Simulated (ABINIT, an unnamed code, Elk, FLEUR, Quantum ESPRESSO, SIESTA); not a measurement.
One structure in several programs: KTaO3 (Pm-3m, 5 atoms in the cell)

Self-consistent single point.

```xyz
5
Lattice="3.9949 0.0000 0.0000 0.0000 3.9949 0.0000 0.0000 0.0000 3.9949" Properties=species:S:1:pos:R:3 pbc="T T T"
K      1.9974     1.9974     1.9974
Ta     0.0000     0.0000     0.0000
O      0.0000     1.9974     0.0000
O      1.9974     0.0000     0.0000
O      0.0000     0.0000     1.9974
```

Shared settings, as the unnamed code writes them: kpoints.mp_grid.grid = 6 6 6; magnetization.spin_orbit = true; scf.occupations.method = fixed. Potentials and cutoffs stand in the table.

| code | model | pressure (GPa) | gap on the mesh (eV) | cutoff |
|---|---|---|---|---|
| SIESTA | GGA PBEsol with spin-orbit coupling, numerical atomic orbitals TZP, PseudoDojo PBEsol fully relativistic norm-conserving potentials (rewritten from UPF to PSML) | – | 1.749 | grid 300 Ry |
| Quantum ESPRESSO | PBEsol, spin-orbit coupling, PseudoDojo fully relativistic norm-conserving (PBESOL) pseudopotentials | -2.63 | 1.999 | 85 Ry |
| ABINIT | PBEsol, spin-orbit coupling, PAW (JTH v2.0 PBE PAW, files made for PBE) | -1.00 | 1.909 | 24 Ha |
| Elk | PBEsol, spin-orbit coupling in second variation, all-electron FP-LAPW, Elk's shipped species files, default APW+lo basis | – | 1.929 | rgkmax 7 |
| FLEUR | PBEsol, all-electron FLAPW (FLEUR), scalar-relativistic valence with spin-orbit coupling in second variation | – | 1.960 | Kmax 4.7 1/bohr |
| unnamed code | PBEsol with spin-orbit coupling, PAW files made with PBE | -1.79 | 1.990 | 420 eV |

A dash marks a value that a program does not give, or that is left out as unsure.

Gaps are read on the mesh.

The spread over the programs that give each value: pressure within 1.63 GPa; gap on the mesh within 0.250 eV.

SIESTA uses small atom-centred bases, whose incompleteness enters pressures, forces and empty levels differently from a plane-wave cutoff. Elk and FLEUR treat all electrons, but the usual bases taken here (sphere radii, linearisation, local orbitals, empty states) were not tested for convergence, so the values are no reference for the others. In the gap, SIESTA (by 0.241) lies more than 0.12 eV from the median of the plane-wave programs.

The starting cell comes from a database of computed structures (which also holds hypothetical and non-ambient phases and stackings), without a prior relaxation at this level.

Keys are those of the unnamed code.
